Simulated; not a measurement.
```
CELL_PARAMETERS angstrom
      3.80945     0.00000     0.00000
     -1.90472     3.29908     0.00000
      1.90472    -1.09969     3.11040
ATOMIC_POSITIONS crystal
  Zn 0.00000 0.00000 0.00000
  S  0.25000 0.75000 0.25000
```

Space group of this cell: F-43m, zinc blende. The cell is taken as given.

Level of theory: r2SCAN (plane waves, PAW).

The current runs along the normal of the first two printed vectors; no spin-orbit coupling. Scaled by the factor s: the length along the current (ions clamped). Meshes 10×10×10 and 12×12 across the current in all rows.

```csv
s,mean pressure (GPa),slowest mid-gap decay constant κ (1/Å)
0.97,2.8,0.183
1.00,0.1,0.173
1.03,-2.0,?
```

Q: Take the slope of the slowest mid-gap decay constant κ against ln s from the two given rows, extrapolate to s = 1.03, and say what the run there gives.

A: Slope = (0.183 − 0.173) / ln 0.97 = -0.328 1/Å. The line gives 0.173 + (-0.328) × ln 1.03 = 0.163 1/Å. The run gives 0.164 1/Å, which agrees with the line within the rounding of the table.
